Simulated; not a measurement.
ZnTe under load (space group F-43m), r2SCAN with spin-orbit coupling, rigid bands run with an electronic-structure code. Condition of this run: hydrostatic pressure 10 GPa (the target of the relaxation). The zincblende structure is kept here, though real ZnTe transforms to a denser phase near this pressure. Band gap 1.95 eV, N_c = 3.70e19 cm⁻³ and N_v = 1.26e19 cm⁻³ at 300 K, conductivity masses of 0.349 mₑ (electrons) and 0.384 mₑ (holes). Take k_BT = 0.02585 eV.

Q: A film of it is 5 nm thick. Estimate the confinement energies in an infinite well.

A: ħ²π²/(2m t²) = 0.376 eV·nm²/(m/mₑ × t²) gives 43.1 meV for electrons and 39.2 meV for holes, so the gap would widen to about 2.03 eV. Finite barriers and nonparabolic bands lower this, and with several valleys or bands the heaviest mass along the normal sets the lowest level, not this average.

Q: What thermal injection velocity √(2k_BT/πm) limits a ballistic channel?

A: 9.11e6 cm/s for electrons and 8.68e6 cm/s for holes, a ratio of √(m_h/m_e) = 1.05, for dilute carriers.

Q: Find the intrinsic carrier density and the intrinsic Fermi level.

A: n_i = √(N_c N_v) exp(−E_g/2k_BT) = 9.0e2 cm⁻³. The level lies (k_BT/2) ln(N_v/N_c) = -14 meV from mid-gap (positive towards the conduction band). Each 0.1 eV added to the gap lowers n_i by a factor of 6.9.

Rigid bands with the computed gap; masses take one relaxation time for all states.
